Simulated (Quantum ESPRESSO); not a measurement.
Output of a Quantum ESPRESSO run (abridged):

```
     Message from routine setup:
     using ibrav=0 with symmetry is DISCOURAGED, use correct ibrav instead
     G-vector sticks info
     --------------------
     sticks:   dense  smooth     PW     G-vecs:    dense   smooth      PW
     Sum        3323    2663    729               169957   121635   17265

     bravais-lattice index     =            0
     lattice parameter (alat)  =      13.3687  a.u.
     unit-cell volume          =    3558.9475 (a.u.)^3
     number of atoms/cell      =           40
     number of atomic types    =            3
     number of electrons       =       192.00
     number of Kohn-Sham states=           98
     kinetic-energy cutoff     =      40.0000  Ry
     charge density cutoff     =     200.0000  Ry
     scf convergence threshold =      1.0E-08
     mixing beta               =       0.7000
     number of iterations used =            8  plain     mixing
     Exchange-correlation= SLA  PW   PSX  PSC
                           (   1   4  10   8   0   0   0)

     crystal axes: (cart. coord. in units of alat)
               a(1) = (   1.000000   0.000000   0.000000 )
               a(2) = (   0.000000   1.167078   0.000000 )
               a(3) = (  -0.787151   0.000000   1.276305 )

     reciprocal axes: (cart. coord. in units 2 pi/alat)
               b(1) = (  1.000000 -0.000000  0.616743 )
               b(2) = (  0.000000  0.856841 -0.000000 )
               b(3) = (  0.000000  0.000000  0.783512 )

     ./ba_pbesol_v1.uspp.F.UPF
     Pseudo is Ultrasoft + core correction, Zval = 10.0
     Using radial grid of  907 points,  7 beta functions with:
     Q(r) pseudized with  6 coefficients,  rinner =    1.700   1.700   1.700
                                                       1.700   1.700   1.700
                                                       1.700

     ./h_pbesol_v1.4.uspp.F.UPF
     Pseudo is Ultrasoft, Zval =  1.0
   [... lines left out ...]
        38        O      tau(  38) = (   0.0333931   0.9113130   0.4159221  )
        39        O      tau(  39) = (  -0.3601825   0.8393043   1.0540744  )
        40        O      tau(  40) = (   0.5730312   0.3277739   0.2222302  )

     number of k points=     8
                       cart. coord. in units 2pi/alat
        k(    1) = (   0.0000000   0.0000000   0.0000000), wk =   0.1666667
        k(    2) = (   0.0000000   0.0000000  -0.3917560), wk =   0.1666667
        k(    3) = (   0.0000000  -0.4284203   0.0000000), wk =   0.1666667
        k(    4) = (   0.0000000  -0.4284203  -0.3917560), wk =   0.1666667
        k(    5) = (   0.3333333   0.0000000   0.2055808), wk =   0.3333333
        k(    6) = (   0.3333333   0.0000000  -0.1861752), wk =   0.3333333
        k(    7) = (   0.3333333  -0.4284203   0.2055808), wk =   0.3333333
        k(    8) = (   0.3333333  -0.4284203  -0.1861752), wk =   0.3333333

     Dense  grid:   169957 G-vectors     FFT dimensions: (  64,  72,  96)

     Smooth grid:   121635 G-vectors     FFT dimensions: (  54,  64,  90)

     Initial potential from superposition of free atoms

     starting charge     191.8893, renormalised to     192.0000

     negative rho (up, down):  7.707E-01 0.000E+00
     Self-consistent Calculation

     iteration #  1     ecut=    40.00 Ry     beta= 0.70
     Davidson diagonalization with overlap
     ethr =  1.00E-02,  avg # of iterations =  2.0

     negative rho (up, down):  7.388E-01 0.000E+00

     total energy              =   -1094.93337542 Ry
     estimated scf accuracy    <       7.19326327 Ry

     iteration #  2     ecut=    40.00 Ry     beta= 0.70
     Davidson diagonalization with overlap
     ethr =  3.75E-03,  avg # of iterations =  3.2

     negative rho (up, down):  7.281E-01 0.000E+00

     total energy              =   -1096.31075103 Ry
     estimated scf accuracy    <      11.38473317 Ry

     iteration #  3     ecut=    40.00 Ry     beta= 0.70
     Davidson diagonalization with overlap
     ethr =  3.75E-03,  avg # of iterations =  2.5

     negative rho (up, down):  7.073E-01 0.000E+00

     total energy              =   -1098.21472442 Ry
     estimated scf accuracy    <       0.11485286 Ry

   [... 8 blocks of this kind left out ...]

     iteration # 12     ecut=    40.00 Ry     beta= 0.70
     Davidson diagonalization with overlap
     ethr =  6.85E-10,  avg # of iterations =  2.0

     negative rho (up, down):  7.150E-01 0.000E+00

     total energy              =   -1098.36085658 Ry
     estimated scf accuracy    <       0.00000023 Ry

     iteration # 13     ecut=    40.00 Ry     beta= 0.70
     Davidson diagonalization with overlap
     ethr =  1.19E-10,  avg # of iterations =  2.6

     negative rho (up, down):  7.150E-01 0.000E+00
     End of self-consistent calculation

          k = 0.0000 0.0000 0.0000 ( 15251 PWs)   bands (ev):

   -20.2425 -20.1692 -20.1581 -20.1433 -20.1337 -20.1330 -20.1245 -20.1159
   -12.5640 -12.5403 -12.5401 -12.4601 -12.3995 -12.3926 -12.3897 -12.2804
   -12.1423 -12.0840 -12.0821 -12.0633 -11.9034 -11.8422 -11.7996 -11.7709
    -5.6761  -5.5967  -5.5761  -5.5557  -5.5470  -5.5131  -5.5096  -5.4861
    -5.4486  -5.4358  -5.4293  -5.3620  -5.3258  -5.3219  -5.2950  -5.2839
    -5.2499  -5.2406  -5.2277  -5.2218  -5.1960  -5.1724  -5.1222  -5.1173
    -0.1091   0.0429   0.0593   0.0966   0.1227   0.2773   0.3550   0.4429
     0.4714   0.5650   0.5876   0.6437   0.6521   0.8352   0.8776   1.0788
     3.2756   3.3087   3.4023   3.4036   3.5272   3.6295   3.6699   3.7130
     3.7416   3.7971   3.7984   3.8291   3.9132   3.9223   3.9331   3.9494
     4.0031   4.0193   4.0206   4.0385   4.0463   4.1120   4.1267   4.1839
     4.2222   4.2657   4.2841   4.3115   4.3238   4.3517   4.4012   4.5105
     8.6806   9.9193

          k = 0.0000 0.0000-0.3918 ( 15204 PWs)   bands (ev):

   -20.2123 -20.2123 -20.1479 -20.1479 -20.1324 -20.1324 -20.1175 -20.1175
   -12.5476 -12.5476 -12.5065 -12.5065 -12.3794 -12.3794 -12.3577 -12.3577
   -12.1088 -12.1088 -12.0610 -12.0610 -11.8523 -11.8523 -11.8147 -11.8147
    -5.6512  -5.6512  -5.5828  -5.5828  -5.5517  -5.5517  -5.4942  -5.4942
    -5.4427  -5.4427  -5.3953  -5.3953  -5.3246  -5.3246  -5.2973  -5.2973
    -5.2396  -5.2396  -5.1864  -5.1864  -5.1761  -5.1761  -5.1079  -5.1079
    -0.0630  -0.0630   0.0906   0.0906   0.2789   0.2789   0.3802   0.3802
     0.3922   0.3922   0.6120   0.6120   0.8551   0.8551   0.9709   0.9709
     3.3356   3.3356   3.4351   3.4351   3.6075   3.6075   3.6242   3.6242
     3.6934   3.6934   3.7648   3.7648   3.8515   3.8515   3.9660   3.9660
     4.0611   4.0611   4.0922   4.0922   4.1193   4.1193   4.1740   4.1740
     4.1771   4.1771   4.2866   4.2866   4.3495   4.3495   4.4005   4.4005
     9.4580   9.4580

   [... 6 blocks of this kind left out ...]

     highest occupied, lowest unoccupied level (ev):     4.5381    8.6806

   [... lines left out ...]
!    total energy              =   -1098.36085663 Ry
   [... lines left out ...]

     negative rho (up, down):  7.150E-01 0.000E+00

     Forces acting on atoms (cartesian axes, Ry/au):

     atom    1 type  1   force =    -0.00157417    0.00092381   -0.00157441
     atom    2 type  1   force =     0.00157417   -0.00092381    0.00157441
     atom    3 type  1   force =     0.00157417    0.00092381    0.00157441
     atom    4 type  1   force =    -0.00157417   -0.00092381   -0.00157441
     atom    5 type  1   force =     0.00012685    0.00216571    0.00187847
     atom    6 type  1   force =    -0.00012685   -0.00216571   -0.00187847
   [... 29 lines left out ...]
     atom   36 type  3   force =    -0.00556510    0.02187121   -0.01115701
     atom   37 type  3   force =     0.01841194    0.00784280    0.01767640
     atom   38 type  3   force =    -0.01841194   -0.00784280   -0.01767640
     atom   39 type  3   force =    -0.01841194    0.00784280   -0.01767640
     atom   40 type  3   force =     0.01841194   -0.00784280    0.01767640

     Total force =     0.126088     Total SCF correction =     0.000095

     negative rho (up, down):  7.150E-01 0.000E+00
          total   stress  (Ry/bohr**3)                   (kbar)     P=      -23.24
  -0.00015340   0.00000000   0.00002003          -22.57        0.00        2.95
   0.00000000  -0.00016404   0.00000000            0.00      -24.13        0.00
   0.00002003   0.00000000  -0.00015655            2.95        0.00      -23.03

   JOB DONE.
```

What input produced this log?

Other spellings and defaults could give the same log, and not every line can be read from it. The input that was run (DFT, PBEsol, plane waves, GBRV 1.5 ultrasoft (PBESOL) pseudopotentials):

```fortran
&control
 calculation = 'scf'
 prefix = 'scf'
 outdir = './tmp/'
 pseudo_dir = './'
 tprnfor = .true.
 tstress = .true.
/
&system
 ibrav = 0
 nat = 40
 ntyp = 3
 ecutwfc = 40
 ecutrho = 200
 occupations = 'fixed'
 nbnd = 98
/
&electrons
 conv_thr = 1e-8
 mixing_beta = 0.7
/
ATOMIC_SPECIES
Ba   137.3270  ba_pbesol_v1.uspp.F.UPF
H      1.0080  h_pbesol_v1.4.uspp.F.UPF
O     15.9990  o_pbesol_v1.2.uspp.F.UPF
ATOMIC_POSITIONS crystal
Ba    0.35187000    0.87555000    0.09303000
Ba    0.64813000    0.12445000    0.90697000
Ba    0.64813000    0.37555000    0.40697000
Ba    0.35187000    0.62445000    0.59303000
Ba    0.92984000    0.95378000    0.66510000
Ba    0.07016000    0.04622000    0.33490000
Ba    0.07016000    0.45378000    0.83490000
Ba    0.92984000    0.54622000    0.16510000
H     0.66817000    0.10396000    0.28389000
H     0.33183000    0.89604000    0.71611000
H     0.33183000    0.60396000    0.21611000
H     0.66817000    0.39604000    0.78389000
H     0.19815000    0.15581000    0.97068000
H     0.80185000    0.84419000    0.02932000
H     0.80185000    0.65581000    0.52932000
H     0.19815000    0.34419000    0.47068000
H     0.17080000    0.25638000    0.14909000
H     0.82920000    0.74362000    0.85091000
H     0.82920000    0.75638000    0.35091000
H     0.17080000    0.24362000    0.64909000
H     0.55348000    0.19490000    0.60450000
H     0.44652000    0.80510000    0.39550000
H     0.44652000    0.69490000    0.89550000
H     0.55348000    0.30510000    0.10450000
O     0.69707000    0.02934000    0.36474000
O     0.30293000    0.97066000    0.63526000
O     0.30293000    0.52934000    0.13526000
O     0.69707000    0.47066000    0.86474000
O     0.25494000    0.14178000    0.90280000
O     0.74506000    0.85822000    0.09720000
O     0.74506000    0.64178000    0.59720000
O     0.25494000    0.35822000    0.40280000
O     0.10372000    0.15452000    0.09837000
O     0.89628000    0.84548000    0.90163000
O     0.89628000    0.65452000    0.40163000
O     0.10372000    0.34548000    0.59837000
O     0.71009000    0.21915000    0.67412000
O     0.28991000    0.78085000    0.32588000
O     0.28991000    0.71915000    0.82588000
O     0.71009000    0.28085000    0.17412000
K_POINTS automatic
3 2 2  0 0 0
CELL_PARAMETERS angstrom
   7.07441000     0.00000000     0.00000000
   0.00000000     8.25639000     0.00000000
  -5.56863100     0.00000000     9.02910200
```

The starting cell comes from a database of computed structures (which also holds hypothetical and non-ambient phases and stackings), without a prior relaxation at this level.
